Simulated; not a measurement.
## A computed series for BeTe: response to strain

Take BeTe in the zinc blende structure (space group F-43m, No. 216; a = 5.664 Å) as the base. Axes: x, y, z lie along the cube axes.

Strains are applied to the cell and any free atomic positions relax; under biaxial strain the out-of-plane vector relaxes too.

Calculations: PBE (plane waves to 420 eV, PAW, scalar-relativistic without spin-orbit coupling).

Notes on the quantities. energy relative to the base: free energy F.

```csv
case,volume per atom,smallest direct gap,energy relative to the base
base,22.71 Å³,3.64 eV,0 meV/atom
"biaxial strain −3.00 %, plane normal [001], relaxed out of plane",21.84 Å³,3.49 eV,+14 meV/atom
"biaxial strain −2.50 %, plane normal [001], relaxed out of plane",___,3.51 eV,+10 meV/atom
"biaxial strain −2.00 %, plane normal [001], relaxed out of plane",___,3.54 eV,+6.3 meV/atom
"biaxial strain −0.50 %, plane normal [001], relaxed out of plane",___,3.62 eV,+0.4 meV/atom
"biaxial strain +1.00 %, plane normal [001], relaxed out of plane",22.99 Å³,___,+1.4 meV/atom
"biaxial strain +1.50 %, plane normal [001], relaxed out of plane",23.13 Å³,3.48 eV,+3.2 meV/atom
"biaxial strain +2.00 %, plane normal [001], relaxed out of plane",23.26 Å³,3.41 eV,+5.7 meV/atom
"biaxial strain +2.50 %, plane normal [001], relaxed out of plane",23.40 Å³,3.34 eV,+8.8 meV/atom
"biaxial strain +3.00 %, plane normal [001], relaxed out of plane",23.53 Å³,3.27 eV,+13 meV/atom
```

Question: Some entries are withheld; estimate them.

Answer: 
- biaxial strain −2.50 %, plane normal [001], relaxed out of plane, volume per atom: 21.99 Å³
- biaxial strain −2.00 %, plane normal [001], relaxed out of plane, volume per atom: 22.13 Å³
- biaxial strain −0.50 %, plane normal [001], relaxed out of plane, volume per atom: 22.57 Å³
- biaxial strain +1.00 %, plane normal [001], relaxed out of plane, smallest direct gap: 3.55 eV

With Te present, leaving out spin-orbit coupling can change the band edges. Whether these cells are dynamically stable was not tested.

The program is a quantum-chemistry and plane-wave code.
